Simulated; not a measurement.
AlAs (F-43m): ε∞ = 9.438, static ε₀ = 11.44, effective LO energy 48.9 meV, hole mass 0.593 mₑ (band masses from r2SCAN with spin-orbit coupling, rigid bands run with cell and atoms relaxed with r2SCAN; dielectric constants and zone-centre modes from the program with LDA on its own relaxed cell).

### Question
Work out the Fröhlich coupling α = (1/ε∞ − 1/ε₀) √(m Ry/ħω_LO) and what it means for transport at 300 K.

### Answer
1/ε∞ − 1/ε₀ = 0.0185 and √(m × 13.606 eV/ħω) = 12.8, so α = 0.238; in weak coupling the polaron mass is about m(1 + α/6). By the iterated Boltzmann equation for weak coupling, the polar-phonon-limited mobility is 440 cm²/(V·s) at 300 K (1380 at 200 K, 250 at 400 K).

Model: isotropic Fröhlich coupling of one parabolic band to one effective longitudinal optical (LO) phonon, from the dielectric constants and phonon modes at the zone centre, chosen so that α equals the sum over the polar modes. Acoustic, nonpolar, intervalley and impurity scattering are left out, and they lower the mobility further; with several valleys or bands the averaged mass is a rough stand-in. Semilocal functionals tend to overestimate ε∞, which makes α low and the mobility high.
